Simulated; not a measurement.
We look at the energy of the reaction as written. Reaction: 1/3 cell B + 2/3 cell C → cell A. The sign is products less reactants.

Cell A: a slab of composition La2Al14 built on Al (fcc, Fm-3m) (111), with 14 atoms on that crystal's sites, 16 atoms, oblique cell of 5.71 × 2.86 Å (14.1 Å²), symmetry P2/m, 19.1 Å thick under 16 Å of vacuum, in-plane vectors held at the crystal's; planes from bottom to top: La | Al × 2 | Al2 × 5 | Al × 2 | La; foreign atoms: two times La bound to 2 Al at 3.08 Å; spin state with PBE: run without spin, k-point mesh 9×18×1.
```yaml
crystal:
  lattice:
    - [5.71499, 0.00000, 0.00000]
    - [1.42875, 2.47466, 0.00000]
    - [0.00000, 0.00000, 35.42375]
  atoms:
    - { symbol: Al, position: [0.05499, 0.94501, 0.30744] }
    - { symbol: Al, position: [0.17380, 0.32620, 0.37127] }
    - { symbol: Al, position: [0.83373, 0.66627, 0.43333] }
    - { symbol: Al, position: [0.00000, 0.00000, 0.50000] }
    - { symbol: Al, position: [0.16627, 0.33373, 0.56667] }
    - { symbol: Al, position: [0.82620, 0.67380, 0.62873] }
    - { symbol: Al, position: [0.94501, 0.05499, 0.69256] }
    - { symbol: Al, position: [0.56101, 0.93899, 0.29392] }
    - { symbol: Al, position: [0.66201, 0.33799, 0.36517] }
    - { symbol: Al, position: [0.33892, 0.66108, 0.43476] }
    - { symbol: Al, position: [0.50000, 0.00000, 0.50000] }
    - { symbol: Al, position: [0.66108, 0.33892, 0.56524] }
    - { symbol: Al, position: [0.33799, 0.66201, 0.63483] }
    - { symbol: Al, position: [0.43899, 0.06101, 0.70608] }
    - { symbol: La, position: [0.92523, 0.57477, 0.76945] }
    - { symbol: La, position: [0.07477, 0.42523, 0.23055] }
```

Cell B: a slab of Al (fcc, Fm-3m) cut along (111), 30 atoms, hexagonal cell of 5.71 Å (28.3 Å²), symmetry P-3m1, 18.9 Å thick under 17 Å of vacuum, in-plane vectors held at the crystal's; planes from bottom to top: La | Al | Al3 | Al4 × 5 | Al3 | Al | La; Al missing from the crystal's sites; added, foreign or displaced atoms, above the top plane and below the bottom plane: two times Al bound to 6 Al at 3.04 Å; two times La bound to 3 Al at 3.02 Å; spin state with PBE: run without spin, k-point mesh 9×9×1.
```yaml
crystal:
  lattice:
    - [5.71499, 0.00000, 0.00000]
    - [2.85750, 4.94933, 0.00000]
    - [0.00000, 0.00000, 35.42375]
  atoms:
    - { symbol: Al, position: [0.00199, 0.00199, 0.30426] }
    - { symbol: Al, position: [0.16667, 0.16667, 0.36835] }
    - { symbol: Al, position: [0.83436, 0.33282, 0.43441] }
    - { symbol: Al, position: [0.00000, 0.00000, 0.50000] }
    - { symbol: Al, position: [0.16667, 0.16667, 0.56660] }
    - { symbol: Al, position: [0.82675, 0.33663, 0.63150] }
    - { symbol: Al, position: [0.99801, 0.99801, 0.69574] }
    - { symbol: Al, position: [0.00199, 0.49602, 0.30426] }
    - { symbol: Al, position: [0.17325, 0.66337, 0.36850] }
    - { symbol: Al, position: [0.83333, 0.83333, 0.43340] }
    - { symbol: Al, position: [0.00000, 0.50000, 0.50000] }
    - { symbol: Al, position: [0.16564, 0.66718, 0.56559] }
    - { symbol: Al, position: [0.83333, 0.83333, 0.63165] }
    - { symbol: Al, position: [0.99801, 0.50398, 0.69574] }
    - { symbol: Al, position: [0.49602, 0.00199, 0.30426] }
    - { symbol: Al, position: [0.66337, 0.17325, 0.36850] }
    - { symbol: Al, position: [0.33282, 0.33282, 0.43441] }
    - { symbol: Al, position: [0.50000, 0.00000, 0.50000] }
    - { symbol: Al, position: [0.66718, 0.16564, 0.56559] }
    - { symbol: Al, position: [0.33663, 0.33663, 0.63150] }
    - { symbol: Al, position: [0.50398, 0.99801, 0.69574] }
    - { symbol: Al, position: [0.50000, 0.50000, 0.27512] }
    - { symbol: Al, position: [0.66337, 0.66337, 0.36850] }
    - { symbol: Al, position: [0.33282, 0.83436, 0.43441] }
    - { symbol: Al, position: [0.50000, 0.50000, 0.50000] }
    - { symbol: Al, position: [0.66718, 0.66718, 0.56559] }
    - { symbol: Al, position: [0.33663, 0.82675, 0.63150] }
    - { symbol: Al, position: [0.50000, 0.50000, 0.72488] }
    - { symbol: La, position: [0.16667, 0.16667, 0.76673] }
    - { symbol: La, position: [0.83333, 0.83333, 0.23327] }
```

Cell C: a stack of composition La2Al7 built on Al (fcc, Fm-3m) (111), with 7 atoms on that crystal's sites, 9 atoms, hexagonal cell of 2.86 Å (7.1 Å²), symmetry P-3m1, 19.6 Å thick under 16 Å of vacuum, in-plane vectors held at the crystal's, which may strain the added film; planes from bottom to top: La | Al × 7 | La; spin state with PBE: run without spin, k-point mesh 18×18×1.
```yaml
crystal:
  lattice:
    - [2.85750, 0.00000, 0.00000]
    - [1.42875, 2.47466, 0.00000]
    - [0.00000, 0.00000, 35.42375]
  atoms:
    - { symbol: Al, position: [0.00000, 0.00000, 0.30301] }
    - { symbol: Al, position: [0.33333, 0.33333, 0.36880] }
    - { symbol: Al, position: [0.66667, 0.66667, 0.43404] }
    - { symbol: Al, position: [0.00000, 0.00000, 0.50000] }
    - { symbol: Al, position: [0.33333, 0.33333, 0.56596] }
    - { symbol: Al, position: [0.66667, 0.66667, 0.63120] }
    - { symbol: Al, position: [0.00000, 0.00000, 0.69699] }
    - { symbol: La, position: [0.33333, 0.33333, 0.77646] }
    - { symbol: La, position: [0.66667, 0.66667, 0.22354] }
```

All numbers come from an electronic-structure code, plane waves with PAW, the program's default PAW set, cutoff 420 eV, 500 eV for r2SCAN. The structures are at rest with PBE, within the held lattices; other levels are single points on them. Neutral cells; Fermi-Dirac smearing of at most 0.10 eV in the solids, energies taken to zero width. The lattices are those relaxed with PBE or held as stated, so at other levels the solids can be strained, which adds to the spread. Larger cells are relaxed from a start prepared with the learned potential CHGNet till forces fall under 0.03 eV/Å, which some starts already meet. A dispersion term (D3(BJ), or D4 for r2SCAN) was computed beside these levels and is taken off wherever the name lacks it. Static lattices, no vibrational contributions. The structures are the rest points that the relaxations reached, not proven lowest. The runs are scalar-relativistic, without spin-orbit coupling. No correction for cell size. Cell A has symmetry P2/m and got no random move, so less symmetric positions, which may lie lower, weren't tried. Cell B has symmetry P-3m1 and got no random move, so less symmetric positions, which may lie lower, weren't tried. Cell C has symmetry P-3m1 and got no random move, so less symmetric positions, which may lie lower, weren't tried.

**Question.** Predict the value from PBE.

**Answer.** -0.83 eV, for 1/3 cell B + 2/3 cell C → cell A.

**Question.** List the value at the remaining levels and say how far they part.

**Answer.** 
| Method | value (eV) | less PBE |
|---|---|---|
| r2SCAN | -0.81 | 0.02 |

The levels span only 0.02 eV, too little to tell them apart.
